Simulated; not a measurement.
Response to strain in MgO

The parent structure is MgO in the rock salt structure (space group Fm-3m, No. 225).

```
CELL_PARAMETERS angstrom
      0.00000     2.12722     2.12722
      2.12722     0.00000     2.12722
      2.12722     2.12722     0.00000
ATOMIC_POSITIONS crystal
  O  0.00000 0.00000 0.00000
  Mg 0.50000 0.50000 0.50000
```

Cartesian axes are those of the cell as printed.

Strains are applied to the cell and any free atomic positions relax; under biaxial strain the out-of-plane vector relaxes too.

Level of theory: PBE (PAW; 420 eV plane waves; without spin-orbit coupling), earlier PAW set.

Candidates:
(a) uniaxial strain ε_yy = −0.16 %
(b) biaxial strain −1.89 %, plane normal [001], relaxed out of plane
(c) biaxial strain +2.82 %, plane normal [001], relaxed out of plane

Base values:

| Quantity | Result |
|---|---|
| Band gap | 4.46 eV |

Problem. Order them by band gap, lowest first.

Solution. (c) biaxial strain +2.82 %, plane normal [001], relaxed out of plane (4.07 eV), (a) uniaxial strain ε_yy = −0.16 % (4.47 eV), (b) biaxial strain −1.89 %, plane normal [001], relaxed out of plane (4.65 eV)

Whether these cells are dynamically stable was not tested.
